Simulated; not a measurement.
A working input for Sr2MgTi2O6 (P1, 11 atoms in the cell) (DFT, PBEsol, plane waves, default PAW files made with PBE):

Input:
```yaml
crystal:
  lattice:
    - [4.01036500, -4.00407000, 0.00000000]
    - [4.01036500, 4.00407000, 0.00000000]
    - [-3.90997500, 0.00000000, 4.48458500]
  atoms:
    - { symbol: Sr, position: [0.35174800, 0.33701300, 0.64349500] }
    - { symbol: Sr, position: [0.67000400, 0.66983000, 0.37127400] }
    - { symbol: Mg, position: [0.00092600, 0.01076800, 0.01630100] }
    - { symbol: Ti, position: [-0.01003800, 0.49345200, -0.00820000] }
    - { symbol: Ti, position: [0.49546100, -0.00096600, -0.00765300] }
    - { symbol: O, position: [0.25237900, 0.71504100, 0.48583700] }
    - { symbol: O, position: [0.72989800, 0.27554500, 0.50238800] }
    - { symbol: O, position: [0.22851200, 0.23593900, 0.97477000] }
    - { symbol: O, position: [0.77371700, 0.76243700, 0.02058000] }
    - { symbol: O, position: [0.75696300, 0.24491500, 0.00023500] }
    - { symbol: O, position: [0.25043000, 0.75602600, 0.00097300] }
kpoints:
  mp_grid:
    grid: [4, 4, 5]
hamiltonian:
  xc: pbesol
  pseudopotentials:
    kind: paw
scf:
  occupations:
    method: gaussian
    width: 0.0073 Ry
output:
  forces: true
  eigenvalues: true
  stress: true
```

The run converged in 10 iterations: free energy E − TS (on the zero of these files) -17222.5418 eV; Fermi level (on the code's own zero) 11.85 eV; pressure -5.54 GPa; largest force (vector length) 1.367 eV/Å. Each of these slips is then made, one at a time:

(1)
fractional positions typed under position_ang

(2)
```diff
+  max_iter: 4
```

(3)
```diff
+  convergence:
+    dr2_threshold: 1.0e-01 eV
```

Task: Predict the outcome of each change.

Result: 
(1) Fractional and Cartesian coordinates mixed up. The run ended without a result after 17 iterations.
```
refused after 17 iterations: one_centre_occupation = 8.50e0 (threshold 2.00e0); read on the Mg atom at site 2 (counted from 0), in its partial waves of l = 2. The loop had accepted its state. The figure is how many electrons the atom's PAW partial-wave expansion lays in one spin orbital inside its sphere. Of a state that the partial waves describe, [...]
```

(2) An iteration limit that is too low. The run ended unconverged after 4 iterations.
```
did not converge after 4 iterations: dr2 = 5.75e-3 (threshold 1.00e-7), under the density mixer `msr1`, which `scf.mixing.algorithm: auto` chose by the deck's other keys (type `scf.mixing.algorithm: msr1` to keep it); raise `scf.max_iter`, which need not help a stalled SCF, or adjust the mixing (`scf.mixing`) or, under a smearing, its width (`scf.o [...]
```

(3) A convergence threshold that is too loose. The run converged in 6 iterations, and against the sound input the free energy hardly moves (within 1 meV/atom), the pressure stays at -5.54 GPa and the largest force stays at 1.367 eV/Å. The full log also holds (shortened here): “iter 4 did not close the SCF: its close was put off for the readings that it lacked (scf_convergence_deferred on its scf_iter line)” and “iter 5 did not close the SCF: its close was put off for the readings that it lacked (scf_convergence_deferred on its scf_iter line)”.

The starting cell comes from a database of computed structures (which also holds hypothetical and non-ambient phases and stackings), without a prior relaxation at this level. Its atoms were displaced at random from the sites of space group no. 12. Spin polarisation is off, so a magnetic state, if there is one, cannot be reached. In the base run, with a pressure of about -6 GPa the cell is away from its equilibrium volume at this level. In the base run, forces exceed 1 eV/Å. The program's pressure includes its estimate of the finite-basis (Pulay) stress.

Left out of this page: 3 runs of the series outside the window shown, repeating another row's setting, or not comparable; 1 run of the series stopped by limits of time or memory.
